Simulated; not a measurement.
Alloy series in MgO

Base system: MgO in the rock salt structure (space group Fm-3m, No. 225; a = 4.2544 Å).

The other end (x = 1) is SrO in the rock salt structure (space group Fm-3m, No. 225): 17.53 Å³/atom, gap 3.33 eV.

Sr replaces a fraction x of Mg; each row is one arrangement (x, atoms in the cell, starting space group or random), fully relaxed.

All numbers come from PBE, no spin-orbit coupling, earlier PAW set.

```
change                          band gap     density  shortest interatomic distance   mixing energy
------------------------------  --------  ----------  -----------------------------  --------------
base                             4.46 eV  3.48 g/cm³                        2.127 Å               –
x(Sr) = 0.25, 8 atoms, P4/mmm    2.15 eV  3.83 g/cm³                        2.012 Å  +0.242 eV/atom
x(Sr) = 0.333, 6 atoms, Immm     3.20 eV  4.09 g/cm³                        2.068 Å  +0.203 eV/atom
x(Sr) = 0.5, 8 atoms, I4_1/amd   3.22 eV  4.30 g/cm³                        2.044 Å  +0.201 eV/atom
x(Sr) = 0.5, 8 atoms, C2/m             …  4.32 g/cm³                              …               …
x(Sr) = 0.75, 8 atoms, P4/mmm    2.87 eV  4.56 g/cm³                        2.182 Å   +164 meV/atom
x(Sr) = 0.75, 8 atoms, C2/m      3.39 eV  4.67 g/cm³                        2.357 Å   +152 meV/atom
x(Sr) = 0.75, 8 atoms, I4/mmm    3.05 eV  4.62 g/cm³                        2.147 Å   +157 meV/atom
```

Question: Complete the table.

Answer: 
- x(Sr) = 0.5, 8 atoms, C2/m, band gap: 3.12 eV
- x(Sr) = 0.5, 8 atoms, C2/m, shortest interatomic distance: 2.156 Å
- x(Sr) = 0.5, 8 atoms, C2/m, mixing energy: +0.217 eV/atom

These are small ordered cells, not random alloys; other orderings at the same x differ. Whether these cells are dynamically stable was not tested.
